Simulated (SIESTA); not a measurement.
SIESTA is run on CoP3 (Im-3, 16 atoms in the cell), and the run fails. The aim is a self-consistent single point with DFT, GGA PBEsol, numerical atomic orbitals DZP, PseudoDojo PBEsol standard norm-conserving potentials (rewritten from UPF to PSML).

Cell that was meant: a = 6.6538 Å, b = 6.6538 Å, c = 6.6538 Å, α = 109.47°, β = 109.47°, γ = 109.47°.

Part of the input (left out are only the structure, the functional, the SCF mixing and limits, and the parallelisation and output flags):

```
PAO.BasisSize                DZP
PAO.EnergyShift              0.01 Ry
MeshCutoff                   350 Ry
OccupationFunction           MP
OccupationMPOrder            1
ElectronicTemperature        0.05 eV
```

Log, with long lists cut:

```
        iscf     Eharris(eV)        E_KS(eV)     FreeEng(eV)     dDmax    Ef(eV) dHmax(eV)
   scf:    1   -18595.794373   -18808.571183   -18808.562486  1.610243 -2.159975 31.694794
   scf:    2   -18714.140665   -18858.472305   -18858.500514  0.467167 -4.290754 19.084209
   scf:    3   -18902.308325   -18890.809588   -18890.831469  0.138225 -3.567243  2.486161
   scf:    4   -18882.520639   -18889.175386   -18889.185328  0.110407 -3.418321  5.060566
   scf:    5   -18891.742712   -18891.750981   -18891.779186  0.091757 -3.546189  0.182911
   [... 141 lines left out ...]
   scf:  147   -18891.796098   -18891.796098   -18891.821138  0.000018 -3.519682  0.001059
   scf:  148   -18891.796098   -18891.796098   -18891.821139  0.000018 -3.519682  0.001094
   scf:  149   -18891.796098   -18891.796098   -18891.821139  0.000020 -3.519682  0.001327
   scf:  150   -18891.796098   -18891.796098   -18891.821139  0.000020 -3.519682  0.001432
SCF_NOT_CONV: SCF did not converge in maximum number of steps (required).
SCF_NOT_CONV: SCF did not converge in maximum number of steps (required).
Geom step, scf iteration, dDmax, dHmax:    0   150      0.000020     0.000105
Geom step, scf iteration, dDmax, dHmax:    0   150      0.000020     0.000105

ABNORMAL_TERMINATION
ABNORMAL_TERMINATION
Stopping Program from Node:    0
Stopping Program from Node:    0
```

**Question.** Diagnose the run.

**Answer.** The fault is a single k-point for a small cell. The zone centre alone samples the bands of a small cell poorly; it suits large supercells. To fix it, use a k-point mesh or a larger supercell. The run ended unconverged after 150 iterations.

The sound input it was made from differs as follows (other fixes are possible):
```diff
+%block kgrid.MonkhorstPack
+    6   0   0  0.0
+    0   6   0  0.0
+    0   0   6  0.0
+%endblock kgrid.MonkhorstPack
```

With that input, the run converged in 14 iterations: free energy E − TS -18898.1147 eV; Fermi level (on the code's own zero) -3.70 eV; pressure -3.30 GPa; largest force (vector length) 0.535 eV/Å (DFT, GGA PBEsol, numerical atomic orbitals DZP, PseudoDojo PBEsol standard norm-conserving potentials (rewritten from UPF to PSML)).

On the sound input: the starting cell comes from a database of computed structures (which also holds hypothetical and non-ambient phases and stackings), without a prior relaxation at this level. Spin polarisation is off, so a magnetic state, if there is one, cannot be reached. Values carry the incompleteness of an atom-centred basis. With a pressure of about -3 GPa the cell is away from its equilibrium volume at this level.
